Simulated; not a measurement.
Input for Cu(Ga,Sc)O2 alloy cell Cu4Ga3ScO8 (delafossite start):

Input:
```yaml
crystal:
  lattice:
    - [3.076579135, 5.33032061, 0.000258581]
    - [3.077850352, -5.33105455, -0.000000304]
    - [-1.538740333, -0.888402741, -5.761583013]
  atoms:
    - { symbol: Sc, position: [0.5, 0.25, 0.5] }
    - { symbol: Ga, position: [0.5, 0.75, 0.5] }
    - { symbol: Ga, position: [0.0, 0.25, 0.5] }
    - { symbol: Ga, position: [0.0, 0.75, 0.5] }
    - { symbol: Cu, position: [0.010621517, 0.505310742, 0.000240599] }
    - { symbol: Cu, position: [-0.010621517, -0.005310742, -0.000240599] }
    - { symbol: Cu, position: [0.499999629, 0.515943186, 0.000000054] }
    - { symbol: Cu, position: [0.500000371, -0.015943186, -0.000000054] }
    - { symbol: O, position: [0.094777836, 0.047389535, 0.322764381] }
    - { symbol: O, position: [0.107940871, 0.553971075, 0.323130458] }
    - { symbol: O, position: [0.613908025, 0.047445701, 0.322723956] }
    - { symbol: O, position: [0.613907744, 0.566463314, 0.32272402] }
    - { symbol: O, position: [0.905222164, 0.452610465, 0.677235619] }
    - { symbol: O, position: [0.892059129, 0.946028925, 0.676869542] }
    - { symbol: O, position: [0.386091975, 0.452554299, 0.677276044] }
    - { symbol: O, position: [0.386092256, 0.933536686, 0.67727598] }
basis:
  ecutwfc: 420
  ecutrho_ratio: 4
  xc_grid: 2
kpoints:
  mp_grid: { grid: [5, 4, 4] }
  band_path: { path: [VBM, CBM], npoints: 4 }
hamiltonian:
  xc: pbe
  dispersion: none
  pseudopotentials: { kind: paw }
scf:
  n_extra_bands: 15
  occupations: { method: fermi_dirac, width: 0.01 }
output:
  forces: true
  stress: true
  eigenstates:
    kpoints:
      - [0.0, 0.0, 0.0]
      - [0.0, 0.0, -0.5]
    e_range: [-4.0, 6.0]
    localisation: true
relax:
  f_tol: 0.03
  max_steps: 90
  cell: { stress_tol: 0.15 }
```

Calculation: PBE (plane waves to 420 eV, PAW). No spin–orbit coupling. Its k-point mesh 5×4×4, Fermi–Dirac width 0.01 eV.

Q: What does the end of the output print (band table and long remarks left out, numbers rounded to eight decimals)?

A: 
```
SCF converged after 6 iterations
Free energy (F): -44529.983930 eV
Harris-Foulkes:  -44529.983930 eV  (|F-HF|=3.64e-11)
Internal energy: -44529.983930 eV  (E = F + TS)
E sigma→0 (E₀):  -44529.983930 eV
Fermi energy:    10.384610 eV
--- Per-component energies (eV) ---
  E_band       = -2085.599781
  E_kinetic    = 3208.849078
  E_local      = -28519.345159  (includes V_loc(G=0)·N_el)
  E_nonlocal   = 3345.447795
  E_hartree    = 12453.839842
  E_xc         = -1248.290026
  E_vxc        = -1504.528130  (∫ρ·V_xc dr)
  E_paw        = -14884.950649  (= ΣΔE_a)
  E_vpaw       = -3523.724142  (= ΣTr[D̂ρ^β])
  E_aug_tail   = 0.020009  (compensation charges beyond the density's cutoff)
  E_ewald      = -18885.554819
  E_smearing   = 0.000000  (= −TS)
  E_closure    = 0.000000  (closes the sum)
  Σ components = -44529.983930   (vs F -44529.983930, Δ=0.00e0)
--- Forces (eV/Å), atoms counted from 1 ---
  atom   1  Sc     0.00000000     0.00000000     0.00000000
  atom   2  Ga     0.00000000     0.00000000     0.00000000
  atom   3  Ga     0.00000000     0.00000000     0.00000000
  atom   4  Ga     0.00000000     0.00000000     0.00000000
  atom   5  Cu    -0.01304815    -0.00753641     0.02354936
  atom   6  Cu     0.01304815     0.00753641    -0.02354936
  atom   7  Cu    -0.01440316     0.02496254    -0.00000116
  atom   8  Cu     0.01440316    -0.02496254     0.00000116
  atom   9  O     -0.00712402    -0.00407246     0.02938476
  atom  10  O      0.00535092     0.00312554    -0.00488863
  atom  11  O     -0.00820888     0.01007688     0.02109738
  atom  12  O      0.00462371    -0.01209168     0.02112746
  atom  13  O      0.00712402     0.00407246    -0.02938476
  atom  14  O     -0.00535092    -0.00312554     0.00488863
  atom  15  O      0.00820888    -0.01007688    -0.02109738
  atom  16  O     -0.00462371     0.01209168    -0.02112746
  max |Σ_I F_I| component: 3.47e-18 eV/Å
--- Stress (GPa, compression-positive) ---
        0.022976       0.002900       0.003597
        0.002900       0.017525       0.002390
        0.003597       0.002390      -0.074492
  P = ⅓ Tr σ = -0.0113 GPa (-0.113 kbar)
--- Relaxed structure (1 steps of the walk, 1 accepted, 1 SCFs on fresh bases) ---
  F+E_penalty+E_count = -44529.98392962 eV   max|allowed force component| = 2.938e-2 eV/Å   (the final SCF, on the basis selected at the relaxed cell)
  cell:  # Å, volume = 189.0194 Å³
    - [3.07657913, 5.33032061, 0.00025858]
    - [3.07785035, -5.33105455, -3.04e-7]
    - [-1.53874033, -0.88840274, -5.76158301]
  atoms:
    - { symbol: Sc, position: [0.5, 0.25, 0.50000000] }
    - { symbol: Ga, position: [0.5, 0.75, 0.5] }
    - { symbol: Ga, position: [0.0, 0.25, 0.5] }
    - { symbol: Ga, position: [0.0, 0.75, 0.5] }
    - { symbol: Cu, position: [0.01062152, 0.50531074, 0.00024060] }
    - { symbol: Cu, position: [-0.01062152, -0.00531074, -0.00024060] }
    - { symbol: Cu, position: [0.49999963, 0.51594319, 5.40000000e-8] }
    - { symbol: Cu, position: [0.50000037, -0.01594319, -5.40000000e-8] }
    - { symbol: O, position: [0.09477784, 0.04738953, 0.32276438] }
    - { symbol: O, position: [0.10794087, 0.55397107, 0.32313046] }
    - { symbol: O, position: [0.61390802, 0.04744570, 0.32272396] }
    - { symbol: O, position: [0.61390774, 0.56646331, 0.32272402] }
    - { symbol: O, position: [0.90522216, 0.45261046, 0.67723562] }
    - { symbol: O, position: [0.89205913, 0.94602893, 0.67686954] }
    - { symbol: O, position: [0.38609198, 0.45255430, 0.67727604] }
    - { symbol: O, position: [0.38609226, 0.93353669, 0.67727598] }
```

Cost: roughly 10 core-minutes.
